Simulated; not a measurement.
## PBE against r2SCAN: BaTiO3, uniaxial strain ε_xx = +4.23 %

The reference is BaTiO3 (space group Amm2, No. 38; a = 3.971 Å, b = 5.784 Å, c = 5.836 Å). Axes: x, y, z lie along a, b, c of the conventional cell.

(Cell as relaxed with PBE.)

Levels (PAW, earlier PAW set): PBE (420 eV, no spin-orbit coupling); r2SCAN (500 eV, no SOC).

Each level relaxes its own structure.

```csv
base,PBE,r2SCAN
volume per atom,13.40 Å³,13.02 Å³
band gap,2.40 eV,2.66 eV
```

Now apply this change: uniaxial strain ε_xx = +4.23 %, all other strain components held at zero; the atoms relax in the strained cell, but only within the Amm2 symmetry. This forbids a polarisation along x, which tension along x favours, so a lower-energy structure of lower symmetry is likely.

```tsv
quantity	PBE	r2SCAN
energy relative to the base (free energy F)	+17 meV/atom	+19 meV/atom
band gap	2.36 eV	2.61 eV
stress (xx, yy, zz, yz, xz, xy; compression positive)	(-8.86, -3.25, -2.96, 0.00, 0.00, 0.00) GPa	(-10.09, -3.61, -3.36, 0.00, 0.00, 0.00) GPa
```

PBE's energy relative to the base lies 1.8 meV/atom below r2SCAN's; PBE's band gap lies 0.25 eV below r2SCAN's. Neither level is exact; r2SCAN is the comparison here, not a measurement.

Stability against distortions was not tested. The final runs are not spin-polarised. This is not the structure that BaTiO3 has at room temperature and ambient pressure.
